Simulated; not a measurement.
A stack in vacuum: Mg-slab (1×1) on WS2 (1×1), started at antiparallel, shifted by (1/3,2/3) (WS2 trigonal-prismatic (1H); facing atoms over hollows or bridges; layers strained to one cell); the local minimum reached from a spacing of 2.9 Å, and another start can end elsewhere.

Calculation: PBE+D3(BJ) (plane waves to 420 eV, PAW). No spin–orbit coupling; with elements this heavy it can move edges by tenths of an eV. Its k-point mesh 15×15×1, Fermi–Dirac width 0.05 eV. A dipole correction is on.

Problem. Predict its spacing, binding and band alignment.

Solution. 
| Property | Value |
|---|---|
| gap between facing atomic planes | 2.68 Å |
| step of the vacuum level across the stack (top less bottom) | -0.51 eV |
| in-plane strain of Mg-slab against the same thin slab relaxed alone | +2.3 % |
| interaction energy of the frozen layers | -34.2 meV/Å² |
| interaction energy without the D3 term at this geometry | +1.9 meV/Å² |
| work functions of the lower and upper faces | 4.33 and 3.83 eV |
| estimate of the barrier from a rigid shift of the sheet's edges | withheld, since binding this strong or this close can mix the sheet's bands with the metal's |
| work function of the free Mg-slab face | 3.78 eV |
| electron barrier by the Schottky–Mott rule, from the layers frozen as in the stack | 0.06 eV |
